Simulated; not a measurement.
Start of a relaxation of beta Ga2O3 (1 0 0) on wurtzite GaN (0 0 1) (film strained to the substrate, faces as cut), prepared with a machine-learned potential:

```
CELL_PARAMETERS angstrom
      5.57456     0.00000     0.00808
      0.00000     3.21848     0.01441
     -0.18851     0.80138    30.73043
ATOMIC_POSITIONS crystal
  Ga 0.33978 0.98385 0.04717
  Ga 0.84028 0.48300 0.04550
  Ga 0.67701 0.96330 0.13468
  Ga 0.17573 0.46340 0.13480
  N  0.34247 0.96890 0.11556
  N  0.84262 0.46906 0.11476
  N  0.67863 0.94520 0.19876
  N  0.17794 0.44547 0.19880
  Ga 0.34533 0.93949 0.21960
  Ga 0.84564 0.43903 0.21971
  Ga 0.68013 0.91329 0.30397
  Ga 0.18214 0.41446 0.30459
  N  0.34641 0.92065 0.28337
  N  0.84778 0.41956 0.28353
  N  0.67931 0.89011 0.36777
  N  0.18482 0.39549 0.36874
  Ga 0.34965 0.89021 0.39008
  Ga 0.84876 0.38377 0.38731
  Ga 0.69367 0.84452 0.47202
  Ga 0.17472 0.37364 0.47365
  N  0.35340 0.87547 0.45551
  N  0.84956 0.35214 0.45017
  N  0.83466 0.67134 0.53244
  N  0.03379 0.54813 0.53343
  Ga 0.86949 0.36316 0.92080
  Ga 0.60381 0.94478 0.65457
  Ga 0.37131 0.85686 0.94724
  Ga 0.10282 0.45374 0.63003
  O  0.14520 0.35552 0.95519
  O  0.32508 0.95399 0.62185
  O  0.59735 0.35405 0.95585
  O  0.88304 0.95956 0.62256
  O  0.60623 0.43518 0.68737
  O  0.86491 0.87252 0.88931
  Ga 0.10956 0.92493 0.72295
  Ga 0.36768 0.38421 0.85300
  Ga 0.59202 0.41546 0.75118
  Ga 0.88057 0.89224 0.82329
  O  0.38712 0.91459 0.75509
  O  0.08353 0.39204 0.82394
  O  0.83944 0.91251 0.75857
  O  0.63743 0.39452 0.81871
  O  0.37223 0.87499 0.88487
  O  0.10309 0.43403 0.69247
```

Calculation: PBE (plane waves to 420 eV, PAW). Scalar-relativistic, without spin–orbit coupling; the runs are not spin-polarised. Its k-point mesh 4×7×1, Fermi–Dirac width 0.05 eV.

Held fixed: cell quantities a, b, gamma; free forces relaxed under 0.04 eV/Å.

Q: What does it relax into, and how much energy is released?

A: The energy falls by 0.400 eV, and the end has space group P1.

```
CELL_PARAMETERS angstrom
      5.57446     0.00017    -0.03466
     -0.00001     3.21849     0.01157
     -0.42471     0.77235    31.16532
ATOMIC_POSITIONS crystal
  Ga 0.30196 0.91159 0.05134
  Ga 0.84114 0.42142 0.05099
  Ga 0.65660 0.89216 0.13636
  Ga 0.15638 0.39155 0.13698
  N  0.32049 0.89707 0.11714
  N  0.82098 0.39733 0.11721
  N  0.66357 0.87423 0.20085
  N  0.16358 0.37450 0.20103
  Ga 0.33277 0.86922 0.22056
  Ga 0.83213 0.36877 0.22055
  Ga 0.67465 0.84481 0.30450
  Ga 0.17615 0.34697 0.30462
  N  0.33958 0.85219 0.28475
  N  0.84013 0.35042 0.28492
  N  0.68131 0.82475 0.36870
  N  0.18442 0.33147 0.36897
  Ga 0.35090 0.82665 0.38948
  Ga 0.85245 0.31853 0.38771
  Ga 0.69406 0.78561 0.46970
  Ga 0.18661 0.31313 0.47612
  N  0.35606 0.81588 0.45511
  N  0.85682 0.29114 0.45109
  N  0.81682 0.68536 0.53389
  N  0.00520 0.54100 0.54089
  Ga 0.89294 0.44188 0.91801
  Ga 0.60231 0.01380 0.65486
  Ga 0.39760 0.93483 0.94337
  Ga 0.09995 0.51998 0.62947
  O  0.17755 0.43285 0.95002
  O  0.32048 0.02148 0.62213
  O  0.61936 0.43316 0.95141
  O  0.88000 0.02408 0.62325
  O  0.60881 0.50493 0.68736
  O  0.88537 0.95072 0.88586
  Ga 0.11152 0.99550 0.72229
  Ga 0.38395 0.46038 0.85057
  Ga 0.59816 0.48764 0.75085
  Ga 0.89586 0.96821 0.82187
  O  0.39385 0.98697 0.75325
  O  0.10038 0.46864 0.82037
  O  0.84513 0.98589 0.75725
  O  0.65038 0.46980 0.81590
  O  0.39339 0.95185 0.88168
  O  0.10440 0.50398 0.69152
```
